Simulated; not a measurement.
Cell and atoms of amorphous Si16B10O47:

```
B10O47Si16
1.0
   10.82617     0.08462     0.22421
    0.08462     9.90757    -0.04756
    0.22421    -0.04756    10.11791
Si B O
16 10 47
Direct
  0.08487   0.69998   0.57547
  0.39903   0.28238   0.40302
  0.82624   0.43676   0.57404
  0.21276   0.43311   0.86281
  0.69620   0.92470   0.56639
  0.62854   0.11979   0.79149
  0.24503   0.17406   0.03834
  0.27213   0.99426   0.44724
  0.56248   0.72132   0.06090
  0.07287   0.57835   0.10062
  0.17999   0.34711   0.27189
  0.79015   0.54676   0.05178
  0.41272   0.94142   0.90769
  0.07252   0.08835   0.25455
  0.55946   0.35998   0.64827
  0.46014   0.77139   0.50114
  0.71196   0.28075   0.99043
  0.87964   0.93077   0.34854
  0.53231   0.68730   0.26137
  0.61168   0.28913   0.22626
  0.41472   0.56926   0.70379
  0.04518   0.43036   0.66271
  0.76643   0.44891   0.31190
  0.83554   0.70737   0.64252
  0.23558   0.89389   0.69351
  0.04803   0.75015   0.31082
  0.52960   0.50857   0.71294
  0.40705   0.68394   0.62747
  0.72661   0.18502   0.89083
  0.09228   0.46521   0.21502
  0.93700   0.58130   0.03325
  0.77089   0.40212   0.97658
  0.58632   0.80248   0.20391
  0.34532   0.05052   0.01142
  0.94850   0.76272   0.61686
  0.70317   0.33108   0.30795
  0.63551   0.25093   0.09703
  0.83306   0.48234   0.41894
  0.55249   0.89326   0.53690
  0.24863   0.27956   0.91372
  0.22169   0.99670   0.60289
  0.11815   0.72006   0.41718
  0.69354   0.66146   0.99256
  0.17416   0.77533   0.67800
  0.16625   0.98970   0.33578
  0.31205   0.90915   0.79767
  0.07951   0.23671   0.32533
  0.54338   0.00150   0.85389
  0.46227   0.79744   0.97119
  0.73445   0.79005   0.64715
  0.70458   0.34798   0.60323
  0.17507   0.54193   0.98185
  0.77694   0.95408   0.43045
  0.11490   0.10140   0.09515
  0.34977   0.85224   0.42859
  0.53192   0.23993   0.75294
  0.09260   0.39490   0.77941
  0.76164   0.54065   0.21101
  0.27833   0.38395   0.38464
  0.49446   0.27521   0.27531
  0.81987   0.57275   0.66626
  0.93152   0.03615   0.27729
  0.70411   0.05680   0.66200
  0.27421   0.27544   0.16019
  0.95035   0.35495   0.61502
  0.09074   0.53823   0.59294
  0.08941   0.72009   0.18179
  0.46728   0.34242   0.52847
  0.49677   0.60257   0.15794
  0.93068   0.80414   0.33507
  0.51859   0.66115   0.39282
  0.35390   0.12834   0.42647
  0.31499   0.51217   0.77013
```

Methods: PBE, scalar-relativistic without spin-orbit coupling; r2SCAN, scalar-relativistic without spin-orbit coupling; HSE06, scalar-relativistic without spin-orbit coupling. Neutral PBE cell, which sets geometry, pressure and energy: sampling: a 2×2×2 Γ-centred mesh; Fermi-Dirac width 0.02 eV; no spin polarisation. Exact exchange is cut at the faces of this 10 Å cell, which leaves hybrid gaps a finite-size error.

It comes from a melt-quench run on a machine-learned potential (CHGNet), relaxed afterwards by DFT. O atoms were pushed apart under 1.9 Å during the dynamics, to hinder bonds among them. The hot cell started wider than the set density and was brought back towards it in steps. It is the lowest in DFT energy of 2 quenches. It is a model cell: composition and starting density were chosen by hand, and all elements were melted together. No dispersion term was used. Its density started from a set value of 2.17 and ended at 2.00 g/cm³. The simulated quench (nominally 470 K/ps over its main leg) is rapid and tends to freeze in more defects than a deposited or slowly cooled glass has. A cell of this size samples the disorder only roughly. Volume and shape were free in the relaxation.

Task: Give the pressure, the energy against reference phases and the spacing of the highest filled and lowest empty levels.

Result: 
```json
{
  "Pressure on a 2×2×2 Γ-centred mesh": "0.03 GPa",
  "Largest force and stress component on that mesh (the relaxation ran on the zone centre alone)": "0.01 eV/Å and 0.1 GPa",
  "Energy relative to alpha cristobalite + B2O3 (P3_121) (lowest mix at this level among the phases computed, not always the ambient ones)": "86 meV/atom",
  "Gap on a 2×2×2 Γ-centred mesh (PBE)": "5.35 eV",
  "Gap at the zone centre (PBE)": "5.37 eV",
  "Gap at the zone centre (r2SCAN)": "6.05 eV",
  "Gap at the zone centre (HSE06)": "7.18 eV",
  "Distance between the nearest levels spread over more than a fifth of the atoms or a third of the atoms of their main element (six at least) (PBE, zone centre)": "5.37 eV"
}
```

Task: At PBE and the zone centre, how localised are the states just below and above the Fermi level (participation number: the atoms over which a state spreads)?

Result: The highest filled state is spread over 15.5 atoms' worth, largest on O70, with weights by element (charge in smoothed Voronoi cells) O 0.95, B 0.02, Si 0.02. The lowest empty state is spread over 54.7 atoms' worth, largest on Si9, with weights by element (charge in smoothed Voronoi cells) O 0.70, Si 0.22, B 0.08.

Bonds are counted up to Si-Si 2.60 Å, Si-B 2.28 Å, Si-O 1.90 Å, B-B 1.97 Å, B-O 1.64 Å, O-O 1.58 Å. Two cations that share two anions don't count as bonded, nor two that share one unless they lie closer than Si-Si 2.38 Å, Si-B 2.09 Å, B-B 1.80 Å.

Added carriers, by PBE, scalar-relativistic without spin-orbit coupling on the zone centre alone. Charged cells keep the cell fixed and stand in a uniform background, with no image correction, at a width of 0.01 eV; where the count is odd the moment is locked at 1 μB, unless the neutral cell bore moments. Each starts from the undistorted neutral geometry alone. PBE's self-interaction favours spread-out carriers, so it can miss traps that a hybrid finds.

Task: What happens at PBE when the cell takes an extra electron and the atoms relax?

Result: Relaxation lowers the charged cell by 0.04 eV. The largest moves are O32 0.08 Å, O52 0.07 Å, O49 0.07 Å, O58 0.07 Å. The level that holds the added charge spreads over 49.4 atoms' worth, most on Si9 (weight 0.05): a carrier spread over the cell. No bond crosses its cut-off with a change of over 0.15 Å. Made neutral again at that geometry, the cell lies +0.06 eV from the neutral start.

Task: What happens at PBE when the cell takes a hole and the atoms relax?

Result: Relaxation lowers the charged cell by 0.03 eV. The largest moves are O50 0.09 Å, O66 0.06 Å, O35 0.06 Å, O44 0.06 Å. The level that was emptied spreads over 27.4 atoms' worth, most on O70 (weight 0.08): a carrier spread over the cell. No bond crosses its cut-off with a change of over 0.15 Å. Made neutral again at that geometry, the cell lies +0.04 eV from the neutral start.
